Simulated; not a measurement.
Results of HSE06 (PAW) for antifluorite Li2Te.

Numerical settings: plane-wave cutoff 460 eV, 8×8×8 k mesh, Fermi–Dirac smearing 0.01 eV, scalar-relativistic PAW data made under PBE.

Cell (relaxed at this level):

```cif
data_Li2Te
_chemical_formula_sum 'Li2 Te1'
_space_group_name_H-M_alt 'P 1'
_space_group_IT_number 1
_cell_length_a 4.58233
_cell_length_b 4.58233
_cell_length_c 4.58233
_cell_angle_alpha 60.000
_cell_angle_beta 60.000
_cell_angle_gamma 60.000
loop_
_space_group_symop_operation_xyz
  'x, y, z'
loop_
_atom_site_label
_atom_site_type_symbol
_atom_site_fract_x
_atom_site_fract_y
_atom_site_fract_z
_atom_site_occupancy
Li1 Li 0.25000 0.25000 0.25000 1
Li2 Li 0.75000 0.75000 0.75000 1
Te1 Te 0.00000 0.00000 0.00000 1
```

**Question.** What does this level give for the bulk modulus B0, band gap, smallest direct gap on the k points sampled and pressure derivative B′ of the bulk modulus?

**Answer.** 
* **bulk modulus B0**: 27.3 GPa
* **band gap**: 3.18 eV (on the SCF k mesh)
* **smallest direct gap on the k points sampled**: 4.04 eV
* **pressure derivative B′ of the bulk modulus**: 3.9

Spin–orbit coupling is not included; with these elements it can move the gap by several tenths of an eV or more.

The computed numbers hold no vibrational or temperature effects.
